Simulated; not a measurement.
Results of PBEsol (PAW) for fluorite PtAl₂.

Run with plane-wave cutoff 520 eV, 20×20×20 k mesh, Fermi–Dirac smearing 0.092 eV (set by the program), scalar-relativistic PAW data made under PBE.

Computed at the level's own relaxed cell.

Hill averages of the elastic tensor: K = 138.8 GPa, G = 41.6 GPa. Volume 17.084 Å³/atom, mean atomic mass 83.016 u.

Q: Work out the density, the sound velocities of a polycrystal and the elastic Debye temperature at this level.

A: ρ = 1.66054 × 83.016/17.084 = 8.069 g/cm³. v_l = √[(K + 4G/3)/ρ] = 4.907 km/s and v_t = √(G/ρ) = 2.271 km/s. The mean follows from 3/v_m³ = 1/v_l³ + 2/v_t³: v_m = 2.558 km/s. Θ_D = (ħ/k_B) v_m (6π²/V)^(1/3) = 76.38 K Å s/km × 2.558 × 1.5134 Å⁻¹ = 296 K, counting all atoms of the cell.
